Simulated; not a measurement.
Start from BP in the zinc blende structure (space group F-43m, No. 216).

```
CELL_PARAMETERS angstrom
      0.00000     2.27414     2.27414
      2.27414     0.00000     2.27414
      2.27414     2.27414     0.00000
ATOMIC_POSITIONS crystal
  P  0.75000 0.75000 0.75000
  B  0.00000 0.00000 0.00000
```

Cartesian axes are those of the cell as printed.

The values are results of plane-wave PAW DFT at the PBE level (unnamed code 420 eV), without spin-orbit coupling, earlier PAW set, not measurements.

Small strains at fixed cell, atoms relaxed; stresses less that of the base, compression positive, in the order xx, yy, zz, yz, xz, xy:

| strain tensor components (%) | stress (GPa) |
|---|---|
| 0.00, 0.31, 0.00, 0.00, 0.00, 0.00 | -0.22, -1.05, -0.22, 0.00, 0.00, 0.00 |
| 0.00, 0.00, -1.31, 0.00, 0.00, 0.00 | 1.03, 1.03, 4.51, 0.00, 0.00, 0.00 |
| 0.00, 0.00, 0.00, 0.00, 0.00, -1.08 | 0.09, 0.09, -0.01, 0.00, 0.00, 3.99 |
| 0.54, 0.54, 0.54, 0.00, 0.00, 0.00 | -2.54, -2.54, -2.54, 0.00, 0.00, 0.00 |
| 0.00, -1.46, 0.00, 0.00, 0.00, 0.00 | 1.15, 5.04, 1.15, 0.00, 0.00, 0.00 |
| 0.00, 0.00, -0.58, 0.00, 0.00, 0.00 | 0.44, 0.44, 1.98, 0.00, 0.00, 0.00 |

Extract the cubic elastic constants and what follows from them, and test mechanical stability.

With σ_ii = C11 ε_ii + C12 (tr ε − ε_ii) and σ_ij = 2 C44 ε_ij (tension positive), least squares gives C11 ≈ 340 GPa, C12 ≈ 74 GPa and C44 ≈ 185 GPa (good to about 1 GPa or a few per cent; finite strains leave residuals up to 0.1 GPa). Then B = (C11 + 2 C12)/3 ≈ 163 GPa, C′ = (C11 − C12)/2 ≈ 133 GPa and the Zener ratio C44/C′ ≈ 1.4. The Born criteria for a cubic crystal are met. Phonon stability is a separate test, not made here.

No phonon test of stability was made.
